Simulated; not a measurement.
A 64-atom cell of Cd on the Na site in rock-salt NaCl, charge 0, off equilibrium (a step of a relaxation). All values below come from PBE, PAW (plane waves to 420 eV). 2×2×2 shifted k-points, spin-polarised from a moment of 1 μB. The relaxation began from the geometry relaxed at the charge before, with small random moves.

```
64
Lattice="11.395 0.000 0.000 0.000 11.395 0.000 0.000 0.000 11.395" Properties=species:S:1:pos:R:3 pbc="T T T"
Cd    -0.029    -0.011     0.000
Na     0.003     2.867     2.868
Na     2.866     0.004     2.864
Na     2.861     2.869    -0.005
Cl     0.003     0.009     2.860
Cl     0.008     2.871    -0.005
Cl     2.881    -0.011    -0.008
Cl     2.851     2.853     2.851
Na    -0.001    -0.001     5.694
Na    -0.001     2.869     8.527
Na     2.863     0.002     8.529
Na     2.847     2.853     5.696
Cl     0.006    -0.007     8.525
Cl    -0.004     2.838     5.696
Cl     2.836    -0.001     5.694
Cl     2.849     2.856     8.539
Na    -0.002     5.693    -0.001
Na     0.002     8.525     2.863
Na     2.848     5.697     2.852
Na     2.868     8.534    -0.002
Cl    -0.003     5.694     2.839
Cl    -0.008     8.505     0.010
Cl     2.836     5.699    -0.002
Cl     2.849     8.544     2.852
Na    -0.002     5.700     5.695
Na    -0.001     8.529     8.528
Na     2.847     5.695     8.543
Na     2.850     8.542     5.698
Cl    -0.003     5.701     8.556
Cl    -0.006     8.560     5.693
Cl     2.838     5.699     5.696
Cl     2.850     8.541     8.542
Na     5.691    -0.002    -0.002
Na     5.697     2.855     2.849
Na     8.525     0.005     2.871
Na     8.521     2.869    -0.003
Cl     5.699     0.002     2.835
Cl     5.692     2.840     0.001
Cl     8.530     0.009    -0.009
Cl     8.540     2.854     2.848
Na     5.694     0.001     5.694
Na     5.695     2.853     8.542
Na     8.521     0.005     8.523
Na     8.539     2.853     5.697
Cl     5.697     0.003     8.554
Cl     5.694     2.843     5.696
Cl     8.559     0.004     5.697
Cl     8.544     2.852     8.541
Na     5.691     5.699     0.000
Na     5.697     8.544     2.853
Na     8.542     5.699     2.853
Na     8.526     8.520    -0.002
Cl     5.696     5.700     2.845
Cl     5.699     8.557    -0.001
Cl     8.555     5.697    -0.002
Cl     8.543     8.551     2.851
Na     5.695     5.697     5.695
Na     5.690     8.543     8.543
Na     8.538     5.703     8.541
Na     8.540     8.543     5.700
Cl     5.694     5.699     8.549
Cl     5.697     8.553     5.698
Cl     8.549     5.697     5.698
Cl     8.542     8.546     8.545
```

Problem. Which atoms (counted from 1) feel the largest forces, and how much energy is released by the end of this relaxation?

Solution. 
```tsv
atom	Fx	Fy	Fz	size (eV/Å)
Cl39	-0.35	-0.01	0.01	0.35
Cl5	-0.01	-0.01	0.33	0.33
Cl13	-0.02	0.01	-0.32	0.32
Cl6	-0.02	0.29	0.01	0.29
Cl22	0.01	-0.28	-0.02	0.28
Cl7	0.27	0.02	0.01	0.27
```
Relaxation lowers the energy by 0.086 eV.
